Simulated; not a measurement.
How well does each level of theory give the formation enthalpy of antifluorite Li2Te?

Reference value: -1.229 eV/atom (measured, 298 K, copied from a table, unchecked, not corrected to a static lattice; as tabulated in Wang et al. (2021), doi:10.1038/s41598-021-94550-5).

Question: What do LDA, PBE, PBEsol, r²SCAN, HSE06, PBE0 give, and how far is each from the reference?

Answer: 
```json
[
 {"level (code)": "LDA", "value (eV/atom)": "-1.070", "difference (eV/atom)": "+0.159"},
 {"level (code)": "PBE", "value (eV/atom)": "-1.046", "difference (eV/atom)": "+0.183"},
 {"level (code)": "PBEsol", "value (eV/atom)": "-1.028", "difference (eV/atom)": "+0.201"},
 {"level (code)": "r²SCAN", "value (eV/atom)": "-1.195", "difference (eV/atom)": "+0.034"},
 {"level (code)": "HSE06", "value (eV/atom)": "-1.175", "difference (eV/atom)": "+0.054"},
 {"level (code)": "PBE0", "value (eV/atom)": "-1.191", "difference (eV/atom)": "+0.038"}
]
```

Once the reference is moved by up to 0.100 eV/atom (a margin picked here for doubts on the reference and the settings, and for temperature and zero-point motion) and values within 0.010 eV/atom count as equal, the nearest can be r²SCAN (+0.034 eV/atom), PBE0 (+0.038 eV/atom) or HSE06 (+0.054 eV/atom). Of all six levels, PBEsol (+0.201 eV/atom) misses by most.

The reference isn't brought to a static lattice, while the calculations are for one, so the differences are not the levels' errors alone.  Density-functional levels without +SOC have no spin–orbit coupling, which shifts binding energies of heavy elements. r²SCAN and HSE06: the trigonal tellurium that serves as reference has a cell well above its measured volume. Each level is taken at its own relaxed cell. Cutoffs and k meshes differ between the levels. The program's density-functional and Hartree–Fock values are scalar-relativistic unless marked +SOC, with PAW data made under PBE.

Differences are worked out from the printed values.

The program is an electronic-structure code.
